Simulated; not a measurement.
Run on a (001) slab of Pd (cut from a parent of space group no. 225; 4 atoms in the cell): zone-centre phonon calculation.

Computed with PBE, PAW files (plane waves).

```yaml
crystal:
  lattice:
    - [2.71483, 0.00000, 0.00000]
    - [-2.71483, 2.71483, 0.00000]
    - [0.00000, 0.00000, 21.87600]
  atoms:
    - { symbol: Pd, position: [0.00000, 0.00000, 0.45523] }
    - { symbol: Pd, position: [0.00000, 0.50000, 0.36570] }
    - { symbol: Pd, position: [0.00000, 0.00000, 0.63430] }
    - { symbol: Pd, position: [0.00000, 0.50000, 0.54477] }
```

Reference input (self-consistent single point, DFT, PBE, plane waves, PAW files): basis.ecutwfc = 420 eV; kpoints.mp_grid.grid = 11 11 1; hamiltonian.xc = pbe; hamiltonian.pseudopotentials = {kind: paw} (the program's default PAW files); scf.occupations.method = fermi_dirac; scf.occupations.width = 0.05 eV. This run's input differs from it in these lines:

```diff
@@ -19,6 +19,4 @@
   occupations: { method: fermi_dirac, width: 0.05 eV }
-output:
-  forces: true
-  eigenvalues: true
-  stress: true
+phonons:
+  method: dfpt
```

Log, with long lists cut:

```
SCF iter   1: F=—  HF=-27893.942120 eV  |F-HF|=—  |Δ(HF+E_count)|=         —  Δρ=9.70e-2  dr2=1.95e1  ethr=3.10e-3  ⟨swp⟩=6.9  Hψ=6446  notcnv=0  defer=5
all-band conjugate gradients solve this SCF's bands
preconditioner: auto → LDOS
SCF iter   2: F=—  HF=-27894.357324 eV  |F-HF|=—  |Δ(HF+E_count)|=   4.15e-1  Δρ=1.02e-1  dr2=1.62e1  ethr=3.10e-3  ⟨swp⟩=3.3  Hψ=4347  notcnv=0  defer=47
   [... lines left out ...]
SCF iter  12: F=—  HF=-27890.188826 eV  |F-HF|=—  |Δ(HF+E_count)|=   6.38e-8  Δρ=6.28e-7  dr2=8.78e-10  ethr=3.46e-11  ⟨swp⟩=2.5  Hψ=2777  notcnv=0  defer=61
SCF iter  13: F=—  HF=-27890.188826 eV  |F-HF|=—  |Δ(HF+E_count)|=   2.96e-9  Δρ=1.97e-7  dr2=5.06e-11  ethr=1.22e-12  ⟨swp⟩=2.4  Hψ=2391  notcnv=0  defer=61
SCF iter  14: F=—  HF=-27890.188826 eV  |F-HF|=—  |Δ(HF+E_count)|=  9.64e-10  Δρ=5.28e-8  dr2=1.04e-11  ethr=1.00e-12  ⟨swp⟩=16.5  Hψ=9517  notcnv=0
SCF iter  15: F=-27890.188826 eV  HF=-27890.188826 eV  |F-HF|=5.82e-11  |Δ(HF+E_count)|=  7.28e-11  Δρ=1.27e-8  dr2=4.74e-13  ethr=1.00e-12  ⟨swp⟩=6.9  Hψ=7047  notcnv=0
SCF 1 converged in 15 iterations: F = -27890.188826 eV  dr2 = 4.74e-13
DFPT response loops at Γ: preconditioner auto → none (partly filled bands, converged f_vac=0.583); β = 0.50; Broyden in place of MSR1
Free energy (F): -27890.188826 eV
Internal energy: -27890.113149 eV  (E = F + TS)
E sigma→0 (E₀):  -27890.150987 eV
Entropy (-TS):   -0.075677 eV (-18.919 meV/atom)
Fermi energy:    3.956530 eV
--- Phonons (Γ-DFPT): 4 representative perturbations + reference, on 36 of 121 k-points (Σ response iterations 23) ---
  k mesh reduced under 2 symmetry operations, with k and −k counted as one. Each operation leaves every solved perturbation unchanged …
  ASR residual: 2.006e-4 → 0.000e0 eV/Å²; symmetrization residual: 9.055e-5 eV/Å²
  ASR residual per site (eV/Å²): 6.59e-5 2.01e-4 2.01e-4 6.59e-5
  Γ frequencies (cm⁻¹): 0.00 0.00 0.00 54.74 54.74 95.16 112.19 112.19 150.93 150.93 169.77 219.92
  non-analytic LO–TO correction: not included (Born effective charges unavailable; polar crystals: no LO–TO splitting at Γ)
```

The run converged in 15 iterations. 

Summary of the result:
* **Free energy E − TS (on the zero of these files)**: -27890.1888 eV
* **Fermi level (on the code's own zero)**: 3.96 eV
* **Zone-centre frequencies (cm⁻¹; negative means imaginary)**: 0, 0, 0, 55, 55, 95, 112, 112, 151, 151, 170, 220

The starting cell comes from a database of computed structures (which also holds hypothetical and non-ambient phases and stackings), without a prior relaxation at this level. The slab is cut from that crystal, and its faces are unrelaxed. Its lattice was rescaled in the plane by a random factor within 2.5 % of one. Spin polarisation is off.

Cost on one core of a shared machine: roughly 2 min.

Keys are those of the program.
